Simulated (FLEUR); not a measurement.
FLEUR run on SiSe2 (Ibam, 6 atoms in the cell): self-consistent single point.

Method of the run: LDA (Perdew-Zunger), all-electron FLAPW (FLEUR), scalar-relativistic valence in FLEUR.

```yaml
crystal:
  lattice:
    - [-3.37207, 4.77154, 2.96496]
    - [3.37207, -4.77154, 2.96496]
    - [3.37207, 4.77154, -2.96496]
  atoms:
    - { symbol: Si, position: [0.75000, 0.75000, 0.00000] }
    - { symbol: Si, position: [0.25000, 0.25000, 0.00000] }
    - { symbol: Se, position: [0.37364, 0.68927, 0.06291] }
    - { symbol: Se, position: [0.62636, 0.31073, 0.93709] }
    - { symbol: Se, position: [0.12636, 0.18927, 0.31563] }
    - { symbol: Se, position: [0.87364, 0.81073, 0.68437] }
```

Reference input (self-consistent single point, DFT, PBE, all-electron FLAPW (FLEUR), scalar-relativistic valence): Kmax = 4.1 1/bohr; GmaxXC = 12.3 1/bohr; xcFunctional = pbe; jspins = 1; l_soc = F; mode = hist; fermiSmearingEnergy = 0.0001 Htr; mesh (inpgen div1-3) = 3 3 3; inpgen gamma flag = false; Gmax = 12.3 1/bohr; numbands = 0; maxIterBroyd = 15. This run's input differs from it in these lines:

```diff
@@ -18,2 +18,3 @@
 &comp jspins=1 /
+&exco xctyp='pz' /
 &kpt div1=3 div2=3 div3=3 /
@@ -30,3 +31,3 @@
       <coreElectrons ctail="T" frcor="F" kcrel="0" coretail_lmax="0"/>
-      <xcFunctional name="pbe" relativisticCorrections="F"/>
+      <xcFunctional name="pz" relativisticCorrections="F"/>
       <magnetism jspins="1"/>
```

Output, abridged:

```
 Iteration:     1   Distance:       7.28399101 me/bohr^3
 Iteration:     2   Distance:       6.69462419 me/bohr^3
 Iteration:     3   Distance:       3.04899715 me/bohr^3
 Iteration:     4   Distance:       1.46105359 me/bohr^3
 Iteration:     5   Distance:       1.11297480 me/bohr^3
   [... 9 lines left out ...]
 Iteration:    15   Distance:       0.00001923 me/bohr^3
 Iteration:    16   Distance:       0.00001788 me/bohr^3
 Iteration:    17   Distance:       0.00001007 me/bohr^3
 Iteration:    18   Distance:       0.00000218 me/bohr^3
 Reset of history
 Run finished successfully
 Stop message:
   Structural relaxation: new displacements generated

[file out, last iteration]
             iter=     19
[...]
          total density-effective poten   -1.6467830250E+04
          total charge density-energy d   -3.7898228093E+02
 Updated energy parameters for spin:           1
[...]
 fermi energy and band-weighting factors:

[...]
FERMIE:
          first approx. to ef    (T=0)  :   0.064867 htr   (energy of the highest occ. eigenvalue)
          number of occ. states  (T=0)  :        288
          first approx. to seigv (T=0)  : -70.833619 htr
          sum of weights of occ. states :  36.000000
          sum of semicore charge        :   0.000000 e
FERHIS:  Fermi-Energy by histogram:
          bandgap                     :   0.078642 htr
   [... lines left out ...]
          charge neutrality (T=0)     :   0.000000    (zero if the highest occ. eigenvalue is "entirely" occupied)
 Direct bandgap for spin            1 :    8.4259428099480199E-002  Htr
 ---->    free energy=                    -10286.4712922625 htr
   [... lines left out ...]
      extrapolation for T->0
 ---->    total electron energy=          -10286.4712922625 htr
 ***** TOTAL FORCES ON ATOMS *****
 TOTAL FORCE FOR ATOM TYPE=  1  X=  0.000   Y=  0.000   Z= -2.801
                       FX_TOT= 0.000000 FY_TOT= 0.000000 FZ_TOT= 0.000000
 TOTAL FORCE FOR ATOM TYPE=  2  X= -3.960   Y=  6.738   Z=  0.000
                       FX_TOT= 0.000603 FY_TOT=-0.001218 FZ_TOT= 0.000000
```

The run converged in 18 iterations. FLEUR gives forces in its relaxation mode, with a further iteration, so its stop message speaks of a relaxation. Against the reference run the gap on the mesh goes from 2.285 to 2.140 eV.

The starting cell comes from a database of computed structures (which also holds hypothetical and non-ambient phases and stackings), without a prior relaxation at this level. Its lattice was rescaled by a random factor within 2.5 % of one. Values depend on the basis (sphere radii, cutoffs, local orbitals), which need not be converged.

Cost on one core of a shared machine: roughly 4 min.
